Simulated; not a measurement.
Start of a relaxation of fcc Ni, ferromagnetic (1 1 1) on zinc-blende BN (1 1 1) (film strained to the substrate, faces as cut; started ferromagnetic), prepared with a machine-learned potential:

```xyz
19
Lattice="2.5631 0.0000 -0.0292 1.2816 2.2197 -0.0180 0.2445 -0.2248 24.7266" Properties=species:S:1:pos:R:3 pbc="T T T"
B      2.0991     0.1524     0.8279
B      0.8329     0.9104     2.9783
B      2.1248     1.6624     5.0555
B      2.1415     0.1885     7.1529
B      0.8792     0.9301     9.2633
B      2.1784     1.6670    11.3487
B      2.2160     0.1799    13.4504
N      0.8223     0.8937     1.3922
N      2.1166     1.6531     3.4644
N      2.1290     0.1841     5.5648
N      0.8646     0.9288     7.6722
N      2.1659     1.6696     9.7489
N      2.1849     0.1860    11.8382
N      0.9415     0.9200    13.9251
Ni     1.0895     0.9032    15.8632
Ni     2.4766     1.6530    17.8350
Ni     2.5553     0.1944    19.8005
Ni     1.3547     0.9619    21.7815
Ni     2.7172     1.7415    23.7398
```
Starting moments (μB, in the order of the record's atoms B B B B B B B N N N N N N N Ni Ni Ni Ni Ni): 0.0 0.0 0.0 0.0 0.0 0.0 0.0 0.0 0.0 0.0 0.0 0.0 0.0 0.0 0.7 0.7 0.7 0.7 0.7.

Computed with PBE (plane waves to 420 eV, PAW). Spin–orbit coupling is left out. Its k-point mesh 14×14×1, Fermi–Dirac width 0.05 eV.

Held fixed: cell quantities a, b, gamma; free forces relaxed under 0.04 eV/Å.

Question: What does it relax into, and how much energy is released?

Answer: The energy falls by 0.137 eV, and the end has space group P1.

```xyz
19
Lattice="2.5617 -0.0004 -0.0918 1.2803 2.2194 -0.0724 -0.3557 -0.4812 25.0773" Properties=species:S:1:pos:R:3 pbc="T T T"
B      1.6427    -0.0426     0.9594
B      0.4374     0.7228     3.0868
B      1.7936     1.4875     5.1250
B      1.8694     0.0328     7.2372
B      0.6637     0.7980     9.3691
B      2.0197     1.5627    11.4110
B      2.0960     0.1083    13.5458
N      0.3794     0.7034     1.4887
N      1.7364     1.4683     3.5414
N      1.8123     0.0138     5.6544
N      0.6067     0.7790     7.7860
N      1.9626     1.5437     9.8256
N      2.0382     0.0890    11.9366
N      0.8316     0.8538    14.0469
Ni     0.8967     0.8762    15.9635
Ni     2.2487     1.6393    17.9013
Ni     2.3206     0.1828    19.9064
Ni     1.1120     0.9447    21.9311
Ni     2.4691     1.7037    23.8871
```
Starting moments (μB, in the order of the record's atoms B B B B B B B N N N N N N N Ni Ni Ni Ni Ni): 0.0 0.0 0.0 0.0 0.0 0.0 0.0 0.0 0.0 0.0 0.0 0.0 0.0 0.0 0.7 0.7 0.7 0.7 0.7.
